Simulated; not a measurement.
CsCl-type TiRu was calculated with r²SCAN (plane waves, PAW).

Settings: plane-wave cutoff 560 eV, 18×18×18 k mesh, Fermi–Dirac smearing 0.05 eV, no spin polarisation, scalar-relativistic PAW data made under PBE.

Cell (relaxed at this level):

```xyz
2
Lattice="3.0668 0.0000 0.0000 0.0000 3.0668 0.0000 0.0000 0.0000 3.0668" Properties=species:S:1:pos:R:3 pbc="T T T"
Ti     0.0000     0.0000     0.0000
Ru     1.5334     1.5334     1.5334
```

Give the computed bulk modulus.


- bulk modulus: 229 GPa

The run finds no gap.

Note: the bulk modulus is −V dP/dV from two relaxed cells at ±2 % in volume.

The result took about 120 core-seconds (a rough figure).
